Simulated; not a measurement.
B on the Si site (B_Si) in metastable alpha cristobalite: one set of geometries, relaxed with PBE, evaluated (PAW, plane waves to 420 eV, 500 eV under r2SCAN) with PBE, r2SCAN.

Set-up: 96-site cell; 2×2×2 shifted k-points; start: the Si site; charged states image-corrected; finite-size errors of tenths of an eV; flagged in the runs: a doubtful potential alignment, a host whose relaxation on this sampling wasn't shown to rest, a strain field that reaches the edge of the cell.

```csv
quantity,PBE,r2SCAN
host gap (eV),5.51,[?]
ε(0/−1) above the VBM (eV),1.02,[?]
"neutral formation energy against alpha boron, silicon (eV)",4.16,[?]
largest moment on one atom at charge 0 (μB),0.15,[?]
```

**Question.** Given the lower rungs, what does r2SCAN give?

**Answer.** 
- host gap (eV), r2SCAN: 6.14
- ε(0/−1) above the VBM (eV), r2SCAN: 1.15
- neutral formation energy against alpha boron, silicon (eV), r2SCAN: 4.78
- largest moment on one atom at charge 0 (μB), r2SCAN: 0.17

The small moments show that both functionals spread the neutral defect's hole over many atoms. Semilocal functionals tend to delocalise such holes in silica too much, so the neutral state, and with it the level and the formation energy, may differ from those with a hole localised on one oxygen.

The program is a quantum-chemistry and plane-wave code.
